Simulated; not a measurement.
B20 (FeSi-type) MnGe

Computed with HSE06 (PAW).

Numerical settings: plane-wave cutoff 460 eV, 6×6×6 k mesh, Fermi–Dirac smearing 0.05 eV, spin-polarised start, scalar-relativistic PAW data made under PBE.

Cell (relaxed at this level):

```xyz
8
Lattice="5.1230 0.0000 0.0000 0.0000 5.1230 0.0000 0.0000 0.0000 5.1230" Properties=species:S:1:pos:R:3 pbc="T T T"
Mn     4.3828     3.3017     1.8213
Mn     1.8213     4.3828     3.3017
Mn     0.7402     0.7402     0.7402
Mn     3.3017     1.8213     4.3828
Ge     0.7992     1.7623     3.3607
Ge     3.3607     0.7992     1.7623
Ge     4.3239     4.3239     4.3239
Ge     1.7623     3.3607     0.7992
```

| Item | Value |
|---|---|
| band gap | none |
| magnetic moment (largest site, within a sphere) | 4.05 μB |

Note: the run is ferromagnetic, started from 4 μB on each Mn. This order was assumed, not searched for or taken from measurement (real MnGe is a helimagnet), and no lower-spin start was compared. HSE06 tends to exaggerate moments in metallic magnets, and both the moment and the cell here are well above the measured ones; the relaxation could not lower the start's symmetry, so the cell can be a saddle point above a distorted one.

Moments are spin moments.

Spin–orbit coupling is not included.

Static lattice: no zero-point or thermal effects.

The program is an electronic-structure code.
